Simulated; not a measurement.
The parent structure is NaZnCl₃ in the cubic perovskite structure (space group Pm-3m, No. 221; a = 4.913 Å; a hypothetical phase, not in the database extracts checked). Axes: x, y, z lie along the cube axes.

(Cell as relaxed with PBE.)

Levels (PAW): PBE (420 eV, spin-orbit coupling left out); r2SCAN (500 eV, spin-orbit coupling left out).

Each level relaxes its own structure.

```json
[
 {"base": "volume per atom", "PBE": "23.72 Å³", "r2SCAN": "22.94 Å³"},
 {"base": "lattice parameter a", "PBE": "4.913 Å", "r2SCAN": "4.859 Å"},
 {"base": "band gap", "PBE": "1.58 eV", "r2SCAN": "2.34 eV"}
]
```

Now apply this change: a pure shear with ε_xy = ε_yx = -0.0034; the atoms relax in the strained cell.

```json
[
 {"quantity": "pressure (mean of the normal stresses, compression positive)", "PBE": "0.01 GPa", "r2SCAN": "0.01 GPa"},
 {"quantity": "band gap", "PBE": "1.57 eV", "r2SCAN": "2.33 eV"},
 {"quantity": "electron mass", "PBE": "0.23 mₑ (at Γ)", "r2SCAN": "0.27 mₑ (at Γ)"},
 {"quantity": "smallest direct gap", "PBE": "2.13 eV", "r2SCAN": "2.93 eV"}
]
```

PBE's band gap lies 0.754 eV below r2SCAN's; PBE's smallest direct gap lies 0.80 eV below r2SCAN's; the two agree on the pressure. Neither level is exact; r2SCAN is the comparison here, not a measurement.

Masses are band curvatures over ±0.01 Å⁻¹ around the edge. Stability against distortions was not tested. Many cubic perovskites are stable only at high temperature; tilts and polar distortions were not tested.
